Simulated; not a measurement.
For rock-salt CsH, PBEsol (plane waves, PAW) gives:

```
Item                   Result
-------------------  --------
lattice parameter a   6.253 Å
bulk modulus B0      10.1 GPa
band gap              2.06 eV
```

Q: What does r²SCAN (PAW) give for the same quantities?

A: 
- lattice constant a: 6.383 Å (rises by 2.1 %)
- bulk modulus: 9.6 GPa (decreases by 5.0 %)
- band gap: 2.68 eV (grows by 0.62 eV)

Changes are worked out from the printed values.

Unless a cell is named, each level is at its own relaxed cell (PBEsol 30.56, r²SCAN 32.50 Å³/atom).

Levels without +SOC have no spin–orbit coupling; where heavier elements are present it shifts gaps, mostly down, and can invert bands. Density-functional gaps are differences of (generalised) Kohn–Sham levels.

Caveats: the bulk modulus is −V dP/dV from two relaxed cells at ±2 % in volume (PBEsol, r²SCAN). The program's density-functional and Hartree–Fock values are scalar-relativistic unless marked +SOC, with PAW data made under PBE.
